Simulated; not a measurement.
The starting structures come from a database of crystals and need not be the phases stable at ambient conditions.

 Where the default PAW files enter, the runs use the earlier of the program's two default sets.

Input:

```yaml
crystal:
  lattice:
    - [3.37770, 0.00000, 0.00000]
    - [0.00000, 5.39653, 0.00000]
    - [0.00000, 0.00000, 4.42562]
  atoms:
    - { symbol: Fe, position: [0.50000, 0.50000, 0.50000] }
    - { symbol: Fe, position: [0.00000, 0.00000, 0.00000] }
    - { symbol: S, position: [0.50000, 0.87818, 0.29959] }
    - { symbol: S, position: [0.50000, 0.12182, 0.70041] }
    - { symbol: S, position: [0.00000, 0.62182, 0.79959] }
    - { symbol: S, position: [0.00000, 0.37818, 0.20041] }
```

Space group of this cell: Pnnm. The cell is taken as given; by PBEsol its mean pressure is -5.9 GPa.

The numbers are results of PBEsol (plane waves, PAW), not measurements.

The current runs along the normal of the first two printed vectors; no spin-orbit coupling. Scaled by the factor s: all lengths (ions clamped). Meshes 10×6×8 and 10×6 across the current in all rows.

| s | mean pressure (GPa) | band gap on the k-mesh (eV) |
|---|---|---|
| 0.98 | 4.5 | ? |
| 1.00 | -5.9 | 0.82 |
| 1.02 | -13.4 | 0.68 |

Task: Take the slope of the band gap against ln s from the two given rows, extrapolate to s = 0.98, and say what the run there gives.

Result: Slope = (0.68 − 0.82) / ln 1.02 = -7.07 eV. The line gives 0.82 + (-7.07) × ln 0.98 = 0.96 eV. The run gives 0.95 eV, which agrees with the line within the rounding of the gaps.
